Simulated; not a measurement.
Start of a relaxation of tetragonal MoSi2 (0 0 1) on wurtzite AlN (1 0 0) (film strained to the substrate, started from cuts of the bulks and a machine-learned relaxation; slabs Al20N20 and Mo12Si24, which can lie off the formulas), prepared with a machine-learned potential:

```
CELL_PARAMETERS angstrom
     10.03632     0.00000    -0.03206
      0.00000     3.13025    -0.00324
      1.15298    -0.81516    30.73671
ATOMIC_POSITIONS crystal
  Al 0.25390 0.32711 0.03052
  Al 0.71028 0.31922 0.03052
  Al 0.47862 0.25504 0.09029
  Al 0.97281 0.24889 0.08384
  N  0.43563 0.21227 0.03245
  N  0.89221 0.18104 0.03096
  N  0.16569 0.27245 0.08731
  N  0.66495 0.27500 0.09176
  Al 0.22266 0.77733 0.11794
  Al 0.72861 0.77934 0.11897
  Al 0.46954 0.78533 0.17791
  Al 0.97037 0.78274 0.17579
  N  0.41203 0.76505 0.11938
  N  0.91821 0.76086 0.11671
  N  0.15990 0.78732 0.17674
  N  0.65988 0.78800 0.17750
  Al 0.21679 0.29506 0.20662
  Al 0.71773 0.29543 0.20644
  Al 0.46126 0.31018 0.26542
  Al 0.96240 0.30927 0.26416
  N  0.40637 0.29357 0.20690
  N  0.90777 0.29156 0.20542
  N  0.15190 0.31049 0.26559
  N  0.65101 0.31042 0.26518
  Al 0.20852 0.81847 0.29527
  Al 0.70919 0.81805 0.29380
  Al 0.45001 0.83488 0.35346
  Al 0.95745 0.83478 0.35209
  N  0.39818 0.81830 0.29508
  N  0.89942 0.81749 0.29360
  N  0.14648 0.83501 0.35458
  N  0.63997 0.83414 0.35257
  Al 0.19338 0.34392 0.38769
  Al 0.70223 0.34180 0.38133
  Al 0.47124 0.36267 0.43924
  Al 0.91860 0.36372 0.44106
  N  0.38787 0.34343 0.38426
  N  0.88871 0.34233 0.37937
  N  0.10435 0.35739 0.44089
  N  0.65582 0.35613 0.44008
  Mo 0.03934 0.42002 0.67373
  Mo 0.38018 0.42035 0.67412
  Mo 0.71094 0.41991 0.67227
  Si 0.20653 0.93056 0.71526
  Si 0.54121 0.93212 0.71547
  Si 0.86953 0.93220 0.71654
  Si 0.10357 0.37179 0.49708
  Si 0.37615 0.37480 0.51121
  Si 0.70717 0.37109 0.49489
  Mo 0.21539 0.88607 0.55145
  Mo 0.56548 0.88502 0.54601
  Mo 0.89536 0.88171 0.53308
  Si 0.02489 0.39576 0.58486
  Si 0.39212 0.39728 0.58965
  Si 0.74516 0.39484 0.58187
  Si 0.20895 0.90922 0.63337
  Si 0.55419 0.90801 0.62969
  Si 0.88035 0.90840 0.63038
  Mo 0.02002 0.48701 0.92466
  Mo 0.36168 0.50174 0.92849
  Mo 0.69411 0.48376 0.93663
  Si 0.17728 0.97290 0.96491
  Si 0.50466 0.09959 0.98016
  Si 0.88813 0.01843 0.97637
  Si 0.03515 0.44367 0.75941
  Si 0.37295 0.44593 0.75980
  Si 0.70187 0.44396 0.75847
  Mo 0.20174 0.95680 0.80071
  Mo 0.53535 0.95435 0.80222
  Mo 0.86150 0.95559 0.80170
  Si 0.02490 0.46701 0.84209
  Si 0.36733 0.46614 0.84427
  Si 0.69275 0.46519 0.84619
  Si 0.20019 0.98621 0.88563
  Si 0.54230 0.97354 0.89123
  Si 0.84332 0.97623 0.88813
```

Calculation: PBE (plane waves to 420 eV, PAW). Scalar-relativistic, without spin–orbit coupling; the runs are not spin-polarised. Its k-point mesh 3×8×1, Fermi–Dirac width 0.05 eV.

Held fixed: cell quantities a, b, gamma; free forces relaxed under 0.04 eV/Å.

Q: What does it relax into, and how much energy is released?

A: The energy falls by 2.197 eV, and the end has space group P1.

```
CELL_PARAMETERS angstrom
     10.03615    -0.00024    -0.06640
     -0.00018     3.13001    -0.03959
      1.04658    -1.17240    30.35915
ATOMIC_POSITIONS crystal
  Al 0.25640 0.35293 0.02939
  Al 0.74542 0.48084 0.03077
  Al 0.48124 0.30868 0.08783
  Al 0.97328 0.26611 0.08402
  N  0.42888 0.13785 0.03130
  N  0.86996 0.01025 0.03226
  N  0.16588 0.33261 0.08507
  N  0.66810 0.36794 0.08777
  Al 0.22384 0.84351 0.11661
  Al 0.72711 0.86946 0.11788
  Al 0.46941 0.86504 0.17727
  Al 0.97078 0.85682 0.17640
  N  0.41418 0.82515 0.11811
  N  0.91757 0.79778 0.11704
  N  0.16120 0.86660 0.17634
  N  0.66086 0.87876 0.17699
  Al 0.21793 0.37998 0.20648
  Al 0.71797 0.39010 0.20671
  Al 0.46285 0.41305 0.26674
  Al 0.96303 0.41652 0.26586
  N  0.40840 0.38079 0.20730
  N  0.90877 0.37562 0.20639
  N  0.15372 0.40248 0.26608
  N  0.65352 0.41330 0.26607
  Al 0.21058 0.91437 0.29621
  Al 0.70956 0.92659 0.29592
  Al 0.45364 0.96402 0.35641
  Al 0.95724 0.98674 0.35484
  N  0.40095 0.92892 0.29677
  N  0.90101 0.93552 0.29572
  N  0.14747 0.91578 0.35564
  N  0.64432 0.94538 0.35508
  Al 0.19753 0.41729 0.38869
  Al 0.70644 0.45890 0.38525
  Al 0.47113 0.55857 0.44351
  Al 0.96133 0.68664 0.44207
  N  0.39023 0.48404 0.38787
  N  0.89337 0.51552 0.38507
  N  0.08610 0.21435 0.44054
  N  0.64465 0.34892 0.44187
  Mo 0.04008 0.31742 0.67133
  Mo 0.37771 0.31549 0.67251
  Mo 0.71209 0.31753 0.67110
  Si 0.20562 0.83786 0.71433
  Si 0.54082 0.83832 0.71459
  Si 0.87248 0.83792 0.71412
  Si 0.08625 0.22622 0.49915
  Si 0.37731 0.17686 0.50250
  Si 0.71393 0.27914 0.49286
  Mo 0.22192 0.74211 0.54665
  Mo 0.55180 0.75377 0.54501
  Mo 0.88833 0.76686 0.53393
  Si 0.04491 0.26917 0.58378
  Si 0.38490 0.27405 0.58686
  Si 0.72166 0.27153 0.58175
  Si 0.21254 0.79466 0.62980
  Si 0.54890 0.79530 0.62893
  Si 0.87903 0.79678 0.62696
  Mo 0.02328 0.43226 0.92624
  Mo 0.35280 0.44475 0.92795
  Mo 0.68791 0.46848 0.93893
  Si 0.17147 0.91124 0.97053
  Si 0.50624 0.02176 0.98011
  Si 0.87970 0.96356 0.97369
  Si 0.03475 0.36009 0.75830
  Si 0.37065 0.35979 0.75877
  Si 0.70250 0.36035 0.75863
  Mo 0.19927 0.87907 0.80042
  Mo 0.53517 0.88277 0.80205
  Mo 0.86281 0.88270 0.80129
  Si 0.02777 0.40082 0.84310
  Si 0.36410 0.40281 0.84404
  Si 0.69441 0.40598 0.84595
  Si 0.19300 0.92359 0.88607
  Si 0.52900 0.92595 0.89121
  Si 0.85271 0.92199 0.88910
```
